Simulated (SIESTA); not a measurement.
## Worked example: self-consistent single point of CaO (Fm-3m, 2 atoms in the cell) in SIESTA

Method: GGA PBE, numerical atomic orbitals TZP, PseudoDojo PBE standard norm-conserving potentials (rewritten from UPF to PSML) in SIESTA.

This input was run:

```
# files in the folder: Ca.psml O.psml (PseudoDojo PBE standard)
SystemName  CaO
SystemLabel siesta

NumberOfAtoms                2
NumberOfSpecies              2
%block ChemicalSpeciesLabel
  1 20 Ca
  2 8 O
%endblock ChemicalSpeciesLabel
LatticeConstant              1.0 Ang
%block LatticeVectors
     0.000000000    2.354282000    2.354282000
     2.354282000    0.000000000    2.354282000
     2.354282000    2.354282000    0.000000000
%endblock LatticeVectors
AtomicCoordinatesFormat      Fractional
%block AtomicCoordinatesAndAtomicSpecies
     0.000000000    0.000000000    0.000000000  1
     0.500000000    0.500000000    0.500000000  2
%endblock AtomicCoordinatesAndAtomicSpecies

XC.functional                GGA
XC.authors                   PBE
PAO.BasisSize                TZP
PAO.EnergyShift              0.01 Ry
MeshCutoff                   350 Ry
%block kgrid.MonkhorstPack
   12   0   0  0.0
    0  12   0  0.0
    0   0  12  0.0
%endblock kgrid.MonkhorstPack
OccupationFunction           FD
ElectronicTemperature        0.02 eV

MaxSCFIterations             150
SCF.Mixer.Method             Pulay
SCF.Mixer.Weight             0.25
SCF.Mixer.History            8
SCF.DM.Tolerance             1.0E-05
Diag.ParallelOverK           true
WriteForces                  true
```

Output (repeated stretches shortened):

```
reinit: Reading from file input.fdf

reinit: System Name: CaO
reinit: System Label: siesta

coor:   Atomic-coordinates input format  =     Fractional

siesta: Atomic coordinates (Bohr) and species
siesta:      0.00000   0.00000   0.00000  1        1
siesta:      4.44895   4.44895   4.44895  2        2

siesta: System type = bulk

initatomlists: Number of atoms, orbitals, and projectors:      2    27    31

siesta: ******************** Simulation parameters ****************************
redata: Spin configuration                          = none
redata: Time-Reversal Symmetry                      = T
redata: Number of Atomic Species                    =        2
redata: Mesh Cutoff                                 =   350.0000 Ry
redata: Net charge of the system                    =     0.0000 |e|
redata: Min. number of SCF Iter                     =        0
redata: Max. number of SCF Iter                     =      150
redata: SCF convergence failure will abort job
redata: SCF mix quantity                            = Hamiltonian
redata: Mix DM or H after convergence               =   F
redata: Recompute H after scf cycle                 =   F
redata: Mix DM in first SCF step                    =   T
redata: No kicks to SCF
redata: DM Mixing Weight for Kicks                  =     0.5000
redata: Require Harris convergence for SCF          =   F
redata: Harris energy tolerance for SCF             =     0.000100 eV
redata: Require DM convergence for SCF              =   T
redata: DM tolerance for SCF                        =     0.000010
redata: Require EDM convergence for SCF             =   F
redata: EDM tolerance for SCF                       =     0.001000 eV
redata: Require H convergence for SCF               =   T
redata: Hamiltonian tolerance for SCF               =     0.001000 eV
redata: Require (free) Energy convergence for SCF   =   F
redata: (free) Energy tolerance for SCF             =     0.000100 eV
redata: Using DFT-D3 dispersion                     =   F
redata: Using Saved Data (generic)                  =   F
redata: Method of Calculation                       = Diagonalization
redata: Electronic Temperature                      =   232.0904 K
redata: Number of TDED substeps                     =        3
redata: Dynamics option                             = Single-point calculation
redata: Save all siesta data in one NC              =   F
redata: ***********************************************************************

%block SCF.Mixers
  Pulay
%endblock SCF.Mixers

%block SCF.Mixer.Pulay
  # Mixing method
  method pulay
  variant stable

  # Mixing options
  weight 0.2500
  weight.linear 0.2500
  history 8
%endblock SCF.Mixer.Pulay

DM_history_depth set to one: no extrapolation allowed by default for geometry relaxation
Size of DM history Fstack: 1
Total number of electrons:    16.000000
Total ionic charge:    16.000000

* ProcessorY, Blocksize:    1  28

* Orbital distribution balance (max,min):    27    27

k-point displ. along   1 input, could be:     0.00    0.50
k-point displ. along   2 input, could be:     0.00    0.50
k-point displ. along   3 input, could be:     0.00    0.50
 Kpoints in:         1008 . Kpoints trimmed:          948

siesta: k-grid: Number of k-points = 948
siesta: k-points from Monkhorst-Pack grid
siesta: k-cutoff (effective) =    19.977 Ang
siesta: k-point supercell and displacements
siesta: k-grid:    12     0     0      0.000
siesta: k-grid:     0    12     0      0.000
siesta: k-grid:     0     0    12      0.000

diag: Algorithm                                     = D&C
diag: Parallel over k                               =   F
diag: Use parallel 2D distribution                  =   F
diag: Parallel block-size                           = 28
diag: Parallel distribution                         =     1 x     1
diag: Used triangular part                          = Lower
diag: Absolute tolerance                            =  0.100E-15
diag: Orthogonalization factor                      =  0.100E-05
diag: Memory factor                                 =  1.0000

superc: Internal auxiliary supercell:     7 x     7 x     7  =     343
superc: Number of atoms, orbitals, and projectors:    686   9261  10633

                        Single-point calculation

superc: Internal auxiliary supercell:     7 x     7 x     7  =     343
superc: Number of atoms, orbitals, and projectors:    686   9261  10633

outcell: Unit cell vectors (Ang):
        0.000000    2.354282    2.354282
        2.354282    0.000000    2.354282
        2.354282    2.354282    0.000000

outcell: Cell vector modules (Ang)   :    3.329458    3.329458    3.329458
outcell: Cell angles (23,13,12) (deg):     60.0000     60.0000     60.0000
outcell: Cell volume (Ang**3)        :     26.0979
new_DM -- step:     1
Initializing Density Matrix...

Attempting to read DM from file... Failed...
DM filled with atomic data:

InitMesh: MESH = 32 x 32 x 32 = 32768
InitMesh: Mesh cutoff (required, used) =   350.000   382.954 Ry

stepf: Fermi-Dirac step function

        iscf     Eharris(eV)        E_KS(eV)     FreeEng(eV)     dDmax    Ef(eV) dHmax(eV)
   scf:    1    -1488.634807    -1502.043628    -1502.043628  3.233073 -7.669852 10.090094
   scf:    2    -1505.684793    -1504.243010    -1504.243010  1.162055 -8.649248  3.021781
   scf:    3    -1504.551219    -1504.479062    -1504.479062  0.591995 -4.600853  0.643904
   scf:    4    -1504.484213    -1504.484953    -1504.484953  0.172003 -5.124655  0.360473
   scf:    5    -1504.477046    -1504.484848    -1504.484848  0.144996 -5.133050  0.338505
   scf:    6    -1504.488829    -1504.487814    -1504.487814  0.076087 -5.116830  0.002918
   scf:    7    -1504.487814    -1504.487814    -1504.487814  0.000182 -5.114847  0.001551
   scf:    8    -1504.487814    -1504.487814    -1504.487814  0.000577 -5.114546  0.000137
mix: Pulay -- inversion failed, > SVD [rank/size] 4 / 7
   scf:    9    -1504.487814    -1504.487814    -1504.487814  0.000012 -5.114588  0.000093
mix: Pulay -- inversion failed, > SVD [rank/size] 3 / 7
   scf:   10    -1504.487814    -1504.487814    -1504.487814  0.000022 -5.114585  0.000004
mix: Pulay -- inversion failed, > SVD [rank/size] 3 / 7
   scf:   11    -1504.487814    -1504.487814    -1504.487814  0.000001 -5.114585  0.000003

SCF Convergence by DM+H criterion
max |DM_out - DM_in|         :     0.0000005136
max |H_out - H_in|      (eV) :     0.0000029861
SCF cycle converged after 11 iterations

Using DM_out to compute the final energy and forces

siesta: E_KS(eV) =            -1504.4878

siesta: E_KS - E_eggbox =     -1504.4878

siesta: Atomic forces (eV/Ang):
     1   -0.000000    0.000000   -0.000000
     2   -0.000000   -0.000000    0.000000
   Tot   -0.000000    0.000000    0.000000
   Max    0.000000
   Res    0.000000    sqrt( Sum f_i^2 / 3N )
   Max    0.000000    constrained

Stress tensor Voigt[x,y,z,yz,xz,xy] (kbar):     -197.39     -197.39     -197.39        0.00        0.00        0.00
(Free)E + p*V (eV/cell)    -1501.2725
Target enthalpy (eV/cell)    -1504.4878

siesta: Program's energy decomposition (eV):
siesta: Ebs     =      -368.791754
siesta: Eions   =      2314.542418
siesta: Ena     =       428.259788
siesta: Ekin    =       669.202582
siesta: Enl     =        19.497632
siesta: Eso     =         0.000000
siesta: Edftu   =         0.000000
siesta: DEna    =         9.107231
siesta: DUscf   =         1.056069
siesta: DUext   =         0.000000
siesta: Ex      =      -296.382185
siesta: Ec      =       -20.686513
siesta: Exc     =      -317.068698
siesta: Eharris =     -1504.487814
siesta: Etot    =     -1504.487814
siesta: FreeEng =     -1504.487814

siesta: Stress tensor (static) (eV/Ang**3):
siesta:    -0.123201    0.000002    0.000002
siesta:     0.000002   -0.123201    0.000002
siesta:     0.000002    0.000002   -0.123201

siesta: Cell volume =         26.097893 Ang**3

siesta: Pressure (static):
siesta:                Solid            Molecule  Units
siesta:           0.00134183          0.00134183  Ry/Bohr**3
siesta:           0.12320130          0.12320130  eV/Ang**3
siesta:         197.39024817        197.39024817  kBar
```

The run converged in 11 iterations.

The starting cell comes from a database of computed structures (which also holds hypothetical and non-ambient phases and stackings), without a prior relaxation at this level. Its lattice was rescaled by a random factor within 2.5 % of one. Values carry the incompleteness of an atom-centred basis. With a pressure of about 20 GPa the cell is away from its equilibrium volume at this level.
